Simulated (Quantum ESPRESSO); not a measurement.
Quantum ESPRESSO run on BaTiO₃ (P4mm, 5 atoms in the cell): self-consistent single point.

Computed with PBEsol, GBRV 1.5 ultrasoft (PBESOL) pseudopotentials (plane waves; Quantum ESPRESSO).

```xyz
5
Lattice="3.9900 0.0000 0.0000 0.0000 3.9900 0.0000 0.0000 0.0000 4.0400" Properties=species:S:1:pos:R:3 pbc="T T T"
Ba     0.0000     0.0000     0.0000
Ti     1.9950     1.9950     2.0725
O      1.9950     1.9950     3.9471
O      0.0000     1.9950     1.9675
O      1.9950     0.0000     1.9675
```

Reference input (self-consistent single point, DFT, PBE, plane waves, GBRV 1.5 ultrasoft (PBE) pseudopotentials): ecutwfc = 50 Ry; ecutrho = 400 Ry; occupations = smearing; smearing = fd; degauss = 0.0036749 Ry; potentials = {Ba: ba_pbe_v1.uspp.F.UPF, Ti: ti_pbe_v1.4.uspp.F.UPF, O: o_pbe_v1.2.uspp.F.UPF}; K_POINTS = automatic 7 7 7 0 0 0; conv_thr = 1e-10 Ry; mixing_beta = 0.5. This run's input differs from it in these lines:

```diff
@@ -23,5 +23,5 @@
 ATOMIC_SPECIES
-Ba   137.3270  ba_pbe_v1.uspp.F.UPF
-Ti    47.8670  ti_pbe_v1.4.uspp.F.UPF
-O     15.9990  o_pbe_v1.2.uspp.F.UPF
+Ba   137.3270  ba_pbesol_v1.uspp.F.UPF
+Ti    47.8670  ti_pbesol_v1.4.uspp.F.UPF
+O     15.9990  o_pbesol_v1.2.uspp.F.UPF
 ATOMIC_POSITIONS {crystal}
```

Output, abridged:

```
     Self-consistent Calculation

     iteration #  1     ecut=    50.00 Ry     beta= 0.50

     negative rho (up, down):  9.321E-02 0.000E+00

     total energy              =    -286.43955102 Ry
     estimated scf accuracy    <       0.70519475 Ry

     iteration #  2     ecut=    50.00 Ry     beta= 0.50

     negative rho (up, down):  9.206E-02 0.000E+00

     total energy              =    -286.24154290 Ry
     estimated scf accuracy    <       2.89557566 Ry

     iteration #  3     ecut=    50.00 Ry     beta= 0.50

     negative rho (up, down):  9.050E-02 0.000E+00

     total energy              =    -286.73714396 Ry
     estimated scf accuracy    <       0.09911339 Ry

   [... 8 blocks of this kind left out ...]

     iteration # 12     ecut=    50.00 Ry     beta= 0.50

     negative rho (up, down):  8.828E-02 0.000E+00

     total energy              =    -286.73880761 Ry
     estimated scf accuracy    <          2.5E-10 Ry

     iteration # 13     ecut=    50.00 Ry     beta= 0.50

     negative rho (up, down):  8.828E-02 0.000E+00
     End of self-consistent calculation

     the Fermi energy is    11.1616 ev

!    total energy              =    -286.73880761 Ry
     estimated scf accuracy    <          1.9E-11 Ry
     smearing contrib. (-TS)   =      -0.00000000 Ry
     internal energy E=F+TS    =    -286.73880761 Ry

     convergence has been achieved in  13 iterations

     negative rho (up, down):  8.828E-02 0.000E+00

     Forces acting on atoms (cartesian axes, Ry/au):

     atom    1 type  1   force =     0.00000000    0.00000000    0.00017607
     atom    2 type  2   force =     0.00000000    0.00000000    0.00820275
     atom    3 type  3   force =     0.00000000    0.00000000   -0.00588267
     atom    4 type  3   force =     0.00000000    0.00000000   -0.00124807
     atom    5 type  3   force =     0.00000000    0.00000000   -0.00124807

     Total force =     0.010249     Total SCF correction =     0.000002

     negative rho (up, down):  8.828E-02 0.000E+00
          total   stress  (Ry/bohr**3)                   (kbar)     P=      -25.40
  -0.00017956   0.00000000   0.00000000          -26.41        0.00        0.00
   0.00000000  -0.00017956   0.00000000            0.00      -26.41        0.00
   0.00000000   0.00000000  -0.00015877            0.00        0.00      -23.36

   JOB DONE.
```

The run converged in 13 iterations. Against the reference run the pressure goes from 3.70 to -2.54 GPa, the largest force goes from 0.171 to 0.211 eV/Å and the gap on the mesh goes from 1.930 to 1.887 eV.

The starting cell has typed, rounded lattice constants, without a prior relaxation at this level.

Cost on one core of a shared machine: roughly 2 min.
